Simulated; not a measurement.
Input and output of a self-consistent single point for VSi2 (P6_222, 9 atoms in the cell) (unnamed code).

Level of theory: PBE, PAW files (plane waves; the unnamed code).

```
VSi2
1.0
    4.57062     0.00000     0.00000
   -2.28531     3.95828     0.00000
    0.00000     0.00000     6.36882
V Si
3 6
Direct
  0.00000   0.50000   0.16667
  0.50000   0.00000   0.50000
  0.50000   0.50000   0.83333
  0.83751   0.67501   0.50000
  0.16250   0.83751   0.83333
  0.32499   0.16250   0.16667
  0.16250   0.32499   0.50000
  0.83751   0.16250   0.83333
  0.67501   0.83751   0.16667
```

Reference input (self-consistent single point, DFT, PBE, plane waves, PAW files): basis.ecutwfc = 420 eV; kpoints.mp_grid.grid = 7 7 4; hamiltonian.xc = pbe; hamiltonian.pseudopotentials = {kind: paw} (the program's default PAW files); scf.occupations.method = fermi_dirac; scf.occupations.width = 0.1 eV. This run's input differs from it in these lines:

Unnamed-code input:
```diff
@@ -24,3 +24,3 @@
 scf:
-  occupations: { method: fermi_dirac, width: 0.1 }
+  occupations: { method: fermi_dirac, width: 0.8 }
 output:
```

Log, with long lists cut:

```
SCF iter   1: F=—  HF=-12562.072917 eV  |F-HF|=—  |Δ(HF+E_count)|=         —  Δρ=4.75e-2  dr2=4.60e0  ethr=3.10e-3  ⟨swp⟩=8.1  Hψ=5641  notcnv=0
all-band conjugate gradients solve this SCF's bands
preconditioner: auto → Kerker (q_TF=auto, 2.467 Å⁻¹)
SCF iter   2: F=—  HF=-12561.580359 eV  |F-HF|=—  |Δ(HF+E_count)|=   4.93e-1  Δρ=2.97e-2  dr2=1.84e0  ethr=3.10e-3  ⟨swp⟩=1.0  Hψ=1440  notcnv=0
SCF iter   3: F=—  HF=-12561.169739 eV  |F-HF|=—  |Δ(HF+E_count)|=   4.11e-1  Δρ=1.78e-3  dr2=5.23e-3  ethr=2.92e-3  ⟨swp⟩=2.0  Hψ=1722  notcnv=0
SCF iter   4: F=—  HF=-12561.171202 eV  |F-HF|=—  |Δ(HF+E_count)|=   1.46e-3  Δρ=1.30e-3  dr2=2.01e-3  ethr=8.31e-6  ⟨swp⟩=2.1  Hψ=2645  notcnv=0
SCF iter   5: F=—  HF=-12561.170900 eV  |F-HF|=—  |Δ(HF+E_count)|=   3.02e-4  Δρ=1.91e-4  dr2=3.84e-5  ethr=3.19e-6  ⟨swp⟩=1.7  Hψ=1319  notcnv=0
SCF iter   6: F=—  HF=-12561.170994 eV  |F-HF|=—  |Δ(HF+E_count)|=   9.38e-5  Δρ=3.10e-5  dr2=8.36e-7  ethr=6.09e-8  ⟨swp⟩=2.1  Hψ=2250  notcnv=0
SCF iter   7: F=-12561.170994 eV  HF=-12561.170994 eV  |F-HF|=8.25e-9  |Δ(HF+E_count)|=   1.95e-8  Δρ=6.90e-6  dr2=4.22e-8  ethr=1.59e-10  ⟨swp⟩=6.0  Hψ=4625  notcnv=0
SCF 1 converged in 7 iterations: F = -12561.170994 eV  dr2 = 4.22e-8
Free energy (F): -12561.170994 eV
Internal energy: -12550.786671 eV  (E = F + TS)
E sigma→0 (E₀):  -12555.978833 eV
Entropy (-TS):   -10.384323 eV (-1153.814 meV/atom)
Fermi energy:    14.197023 eV
--- Forces (eV/Å), atoms counted from 1 ---
  atom   1  V      0.00000000    -0.00000000    -0.00000000
  atom   2  V      0.00000000     0.00000000     0.00000000
  atom   3  V     -0.00000000     0.00000000    -0.00000000
  atom   4  Si    -0.00000001    -0.17353793    -0.00000000
  atom   5  Si     0.15028825    -0.08676897     0.00000000
  atom   6  Si     0.15028826     0.08676895    -0.00000000
  atom   7  Si     0.00000001     0.17353793     0.00000000
  atom   8  Si    -0.15028825     0.08676897    -0.00000000
  atom   9  Si    -0.15028826    -0.08676895     0.00000000
--- Stress (GPa, compression-positive) ---
        7.405104       0.000000       0.000000
        0.000000       7.405104      -0.000000
        0.000000      -0.000000      12.621929
  P = ⅓ Tr σ = 9.1440 GPa (91.440 kbar)
  The stress holds the Pulay correction. Without it, at fixed plane waves, as pw.x and ABINIT print it: P = 9.0533 GPa
```

The run converged in 7 iterations. Against the reference run the free energy falls by 514 meV/atom, the pressure goes from -0.28 to 9.14 GPa and the largest force goes from 0.070 to 0.174 eV/Å.

The starting cell comes from a database of computed structures (which also holds hypothetical and non-ambient phases and stackings), without a prior relaxation at this level. Its lattice was rescaled by a random factor within 2.5 % of one. Spin polarisation is off. The pressure of about 9 GPa comes from the wide smearing of 0.8 eV: with 0.1 eV the same cell is at -0.28 GPa, close to its equilibrium volume at this level. The unnamed code's pressure includes its estimate of the finite-basis (Pulay) stress.
